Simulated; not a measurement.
The reference is FeS$_{2}$ (space group Pa-3, No. 205; a = 5.403 Å; non-magnetic). Axes: x, y, z lie along the cube axes.

Computed with r2SCAN (plane waves to 500 eV, PAW, spin-orbit coupling left out).

One thing is altered: every lattice vector is shortened by 0.46 %, atoms relaxed at fixed cell.

### Question
Predict the stress tensor and what it implies for the stiffness.

### Answer
Stress of the strained cell less that of the base (GPa, compression positive):
```
   2.22    0.00    0.00
   0.00    2.22    0.00
   0.00    0.00    2.22
```

Then B = −ΔP/(ΔV/V₀) with ΔV/V₀ = -0.0137 gives secant stiffness values (nonlinear terms included at this strain): B ≈ 162 GPa.

Whether these cells are dynamically stable was not tested. Starting moments died away, wholly or in part, for the base; another magnetic solution may exist. All final runs are without spin polarisation.

The program is a first-principles code.
